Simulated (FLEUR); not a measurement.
Worked example: self-consistent single point of Tm (P-3m1, 2 atoms in the cell) in FLEUR.

Method of the run: LDA (Perdew-Zunger), all-electron FLAPW (FLEUR), scalar-relativistic valence in FLEUR.

```yaml
crystal:
  lattice:
    - [1.76115, -3.05040, 0.00000]
    - [1.76115, 3.05040, 0.00000]
    - [0.00000, 0.00000, 5.52225]
  atoms:
    - { symbol: Tm, position: [0.33333, 0.66667, 0.25905], spin: 2.0 }
    - { symbol: Tm, position: [0.66667, 0.33333, 0.75000], spin: 2.0 }
```
(The spins are starting values, not results.)

Reference input (self-consistent single point, DFT, LDA (Perdew-Zunger), all-electron FLAPW (FLEUR), scalar-relativistic valence): Kmax = 3.8 1/bohr; GmaxXC = 15.2 1/bohr; xcFunctional = pz; jspins = 2; l_soc = F; mode = hist; fermiSmearingEnergy = 0.00367493 Htr; mesh (inpgen div1-3) = 5 5 3; inpgen gamma flag = false; Gmax = 15.2 1/bohr; numbands = 0; maxIterBroyd = 15. This run's input differs from it in these lines:

```diff
@@ -15,3 +15,3 @@
 &exco xctyp='pz' /
-&kpt div1=5 div2=5 div3=3 /
+&kpt div1=7 div2=7 div3=4 gamma=t bz_integration='tetra' /
 &end /
@@ -35,3 +35,3 @@
    <cell>
-      <bzIntegration valenceElectrons="46.0" mode="hist" fermiSmearingEnergy="0.00367493">
+      <bzIntegration valenceElectrons="46.0" mode="tetra" fermiSmearingEnergy="0.0001">
          <kPointListSelection listName="default-1"/>
```

Output (repeated stretches shortened):

```
 Iteration:     1   Distance:     103.74073520 me/bohr^3
 Iteration:     2   Distance:      17.62242910 me/bohr^3
 Iteration:     3   Distance:       7.55002222 me/bohr^3
 Iteration:     4   Distance:       5.48826293 me/bohr^3
 Iteration:     5   Distance:       4.39463058 me/bohr^3
   [... 71 lines left out ...]
 Iteration:    77   Distance:       0.00144553 me/bohr^3
 Iteration:    78   Distance:       0.00133712 me/bohr^3
 Iteration:    79   Distance:       0.00021596 me/bohr^3
 Iteration:    80   Distance:       0.00007086 me/bohr^3
 Run finished successfully
 Stop message:
   all done

[file out, last iteration]
             iter=     80
[...]
          total density-effective poten   -4.6669654218E+04
          total charge density-energy d   -5.5683223087E+02
 Updated energy parameters for spin:           1
 Updated energy parameters for spin:           2
[...]
 fermi energy and band-weighting factors:

[...]
   [... lines left out ...]
          first approx. to ef    (T=0)  :   0.283988 htr   (energy of the highest occ. eigenvalue)
 Direct bandgap for spin            1 :    3.4745647548924952E-003  Htr
 Direct bandgap for spin            2 :    9.7581479778263702E-004  Htr
 ---->    free energy=                    -27147.4303329428 htr
   [... lines left out ...]
SPIN-2 FORCE FOR ATOM TYPE=  1  X=  0.000   Y= -3.843   Z=  2.656      FX_SP = 0.000000 FY_SP = 0.000000 FZ_SP =-0.011450
 ***** TOTAL FORCES ON ATOMS *****
 TOTAL FORCE FOR ATOM TYPE=  1  X=  0.000   Y= -3.843   Z=  2.656
                       FX_TOT= 0.000000 FY_TOT= 0.000000 FZ_TOT=-0.002788
No new postions, force convergence required= 0.00001; max force distance= 0.00000
---->    distance of charge densities for spin  1                 it=   80:     0.000036 me/bohr**3
---->    distance of charge densities for spin  2                 it=   80:     0.000054 me/bohr**3
---->    distance of charge densities for it=   80:     0.000071 me/bohr**3
---->    distance of spin densities for it=   80:     0.000059 me/bohr**3
GENERALIZED ANDERSON MIXING: alpha=   0.05000 History-length=9
     ******* it= 80  is completed********
```

The run ended unconverged after 80 iterations. 

The starting cell has typed, rounded lattice constants, without a prior relaxation at this level. Its lattice was rescaled by up to half a per cent. One atom was moved a little off its site on purpose. Spin-orbit coupling is off. Values depend on the basis (sphere radii, cutoffs, local orbitals), which need not be converged.

Cost on one core of a shared machine: roughly 8 min.
